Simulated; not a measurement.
MgSe (P6₃mc, No. 186, 4 atoms in the cell; start mp-1018040; a measured phase of this formula has another space group) was calculated with PBE0 (PAW).

Run with plane-wave cutoff 460 eV, 9×9×4 k mesh (along the axes of the cell as run), Fermi–Dirac smearing 0.01 eV, scalar-relativistic PAW data made under PBE.

Cell (relaxed with PBEsol):

Space group P6₃mc (No. 186); a = 4.219 Å, b = 4.219 Å, c = 6.785 Å, α = 90.00°, β = 90.00°, γ = 120.00°

```csv
atom,site,symmetry,x,y,z
Mg,2b,3m.,0.6667,0.3333,0.4977
Se,2b,3m.,0.3333,0.6667,0.3773
```

### Question
Predict the band gap.

### Answer

band gap: 4.29 eV (on the SCF k mesh)

Note: cell and atoms aren't relaxed at this level (pressure 0.4 GPa).

Spin–orbit coupling is not included.

A start named mp-… is a Materials Project structure, which need not be a measured phase.
